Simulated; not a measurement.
Base system: SrHfO3 in the cubic perovskite structure (space group Pm-3m, No. 221; a = 4.106 Å).

One thing is altered: a hydrostatic pressure of 3 GPa.

Levels (PAW, earlier PAW set): PBEsol (420 eV, no spin-orbit coupling); HSE06 (420 eV, no SOC); PBEsol+SOC (600 eV, noncollinear with spin-orbit coupling).

One geometry, relaxed with PBEsol, under each level:

Notes on the quantities. electron mass: degenerate bands, along [100]; hole mass: degenerate bands, along [100].

```csv
level,band gap,lowest conduction level above the VBM at special points,electron mass,hole mass
PBEsol,3.75 eV,Γ 3.75 eV; X 4.35 eV; R 6.27 eV,–,–
HSE06,5.42 eV,Γ 5.42 eV; X 6.06 eV; R 7.99 eV,–,–
PBEsol+SOC,3.67 eV,Γ 3.67 eV; X 4.34 eV; R 6.22 eV; M 6.54 eV,"0.33, 0.74 mₑ (at Γ)","0.87, 2.2 mₑ (at R)"
```

Single points use the geometry relaxed with PBEsol. Their cutoffs differ, which shifts pressures a little. HSE06 was sampled on its mesh, a few special points and the semilocal edge points, so its gap is an upper bound. Differences between runs with and without spin-orbit coupling are approximate. Spin-orbit coupling, missing from the scalar runs, can matter with Hf. Load acts through the strain it causes; cell and atoms are relaxed under it. Effective masses come from finite differences of ±0.01 Å⁻¹. No phonon test of stability was made. Many cubic perovskites are stable only at high temperature; tilts and polar distortions were not tested.
